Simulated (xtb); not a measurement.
xtb 6.7.1, GFN1-xTB: Mo(NMe)2(OMe)(NMe2) (C[N]=[Mo](=[N]C)([O]C)[N](C)C), 25 atoms. The geometry is a generated start, not checked to be a minimum at this level.

| Quantity | Value |
|---|---|
| run flags | --grad |
| method | GFN1-xTB |
| --acc | 1 (default) |
| --etemp (K) | 300 (default) |
| basis functions | 76 |
| valence electrons | 62 |

```xyz
25

Mo     0.2385    -0.3017    -0.1092
N     -0.6592    -1.6914     0.4471
C     -1.3650    -2.9011     0.6547
H     -1.9192    -3.2054    -0.2454
H     -0.6789    -3.7141     0.9301
H     -2.0877    -2.7896     1.4729
N     -0.0104     0.0733    -1.7977
C     -0.2832     0.1962    -3.1830
H     -1.2257     0.7354    -3.3454
H      0.5134     0.7509    -3.6983
H     -0.3739    -0.7896    -3.6611
O      2.0028    -0.3726     0.3203
C      3.3342    -0.7118     0.4129
H      3.4469    -1.7257     0.8311
H      3.8088    -0.6859    -0.5806
H      3.8607    -0.0024     1.0702
N     -0.5345     1.1882     0.8709
C     -1.5700     1.1787     1.8809
C     -0.2895     2.5402     0.4132
H     -1.2817     1.7880     2.7502
H     -2.5117     1.5892     1.4800
H     -1.7441     0.1535     2.2107
H     -1.1998     2.9815    -0.0261
H      0.0284     3.1859     1.2458
H      0.5010     2.5305    -0.3442
```

Charge 0 and multiplicity 1 are set for this test and not shown to be the ground state.

One run each on 1 thread. Values of broydamp tried: 0.02, 0.05, 0.1, 0.2, 0.4 (default), 0.6, 0.8, 1.

### Question
Predict the course of the SCC iterations along this series.

### Answer
Fewest SCC iterations, within one of each other: 0.2 with 12, 0.4 (default) with 12, 0.6 with 13, 0.8 with 13, 1 with 13. The count rises to 19 at 0.02. All converge to one solution.

```csv
broydamp,SCC iterations,end
0.02,19,same solution
0.05,18,same solution
0.1,16,same solution
0.2,12,same solution
0.4 (default),12,same solution
0.6,13,same solution
0.8,13,same solution
1,13,same solution
```
